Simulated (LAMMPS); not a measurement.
Film growth with the substrate temperature varied; first case: 360 Pt atoms arriving one at a time, 3 ps apart with 0.2 eV each, on 1081 Å² of the (001) face of Ag (fcc) held at 250 K.

Method: classical MD, pair style eam, the elements' _u3.eam files (universal-3 set of Foiles, Baskes and Daw), run in LAMMPS.

```tsv
T (K)	crystalline share	film	roughness	height	below the old surface
250	1.0	crystalline	0.87 Å	5.3 Å	15 of 360
490	1.0	crystalline	0.83 Å	5.1 Å	40 of 360
740	1.0	crystalline	1.1 Å	4.8 Å	82 of 360
```

Caution: growth rates of MD are many orders above those of real deposition.
